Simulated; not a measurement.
**How far PBE and r2SCAN part for ZrB2, H interstitial (started 1.78 Å from the nearest host atom)**

The parent structure is a 12-atom supercell of ZrB2 (space group P6/mmm, No. 191; a = 3.171 Å, c = 3.541 Å) at its relaxed geometry.

(Cell as relaxed with PBE.)

Levels (PAW): PBE (420 eV, scalar-relativistic without spin-orbit coupling); r2SCAN (500 eV, scalar-relativistic without spin-orbit coupling).

Each level relaxes its own structure.

Modification: one H atom is added in an open site, starting 1.77 Å from the nearest host atom, atoms relaxed at fixed cell, starting from a slightly rattled geometry.

| quantity | PBE | r2SCAN |
|---|---|---|
| final site of the added atom | 2 B at 1.33 Å and 2 Zr at 1.95 Å | [?] |
| largest displacement of a host atom from its site in the perfect cell | 0.11 Å | [?] |
| pressure | 5.8 GPa | [?] |

Question: Given the PBE results, estimate those of r2SCAN.

Answer: 
- final site of the added atom, r2SCAN: 2 B at 1.31 Å and 2 Zr at 1.96 Å
- largest displacement of a host atom from its site in the perfect cell, r2SCAN: 0.12 Å
- pressure, r2SCAN: 5.8 GPa

They disagree on the final site of the added atom; the two agree on the pressure. Neither level is exact; r2SCAN is the comparison here, not a measurement.

In so small a cell the defect repeats every few ångströms: this is an ordered compound, not a dilute defect. The final runs are not spin-polarised.
